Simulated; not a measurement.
## Functionals side by side, with their cost (level): a (001) slab of Na2S (cut from a parent of space group no. 225; 12 atoms in the cell)

Cell: a = 4.5950 Å, b = 6.4983 Å, c = 27.3720 Å, α = 90.00°, β = 90.00°, γ = 135.00°.

Program: an electronic-structure code, PAW files; each row names its functional.

Base settings: basis.ecutwfc = 420 eV; kpoints.mp_grid.grid = 5 4 1; hamiltonian.xc = pbe; hamiltonian.pseudopotentials = {kind: paw} (the program's default PAW files); scf.occupations.method = fermi_dirac; scf.occupations.width = 0.1 eV.

Differences are taken from r2SCAN (basis.ecutwfc: 420 eV → 500 eV), a reference of convenience: it is no measurement, and no ranking of the functionals follows. Where a row names another cutoff or potentials, its difference holds that change too.

Core times come from one kind of shared machine and are given to one figure; runs under 30 s give none.

The starting cell comes from a database of computed structures (which also holds hypothetical and non-ambient phases and stackings), without a prior relaxation at this level. The slab is cut from that crystal, and its faces are unrelaxed. Its atoms were displaced at random. Spin polarisation is off, though cut faces can carry moments; the slab shows no gap. The two faces of this cut differ, and no dipole correction was used. Without a gap this mesh is coarse (it stands for a supercell whose shortest in-plane vector is 19 Å).

```tsv
level	largest difference in the force on any atom (eV/Å)	core time / reference (rough)
LDA (PW92)	0.143	0.3
PBEsol	0.063	0.4
RPBE	0.267	0.3
revPBE	0.248	0.3
BLYP	0.180	0.3
PBE	0.121	0.4
r2SCAN (basis.ecutwfc: 420 eV → 500 eV)	0.000	1
```

Keys are those of the program.
